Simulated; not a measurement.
Consider Mg2Sn (space group Fm-3m, No. 225; a = 6.818 Å; relaxed with 0.1 eV smearing).

Computed with PBE/PAW, spin-orbit coupling left out.

For the base:

```
Quantity    Value
--------  -------
Pressure  0.0 GPa
Band gap     zero
```

Perturbation: an isotropic linear strain of −2.50 %; the atoms relax in the strained cell.

Estimate the effect on the pressure.

The pressure goes from zero to 3.6 GPa.

What does the calculation give for the energy relative to the base after the change?

The energy goes up by 20 meV/atom.

What does the calculation give for the band gap after the change?

The band gap remains zero.

No phonon test of stability was made.
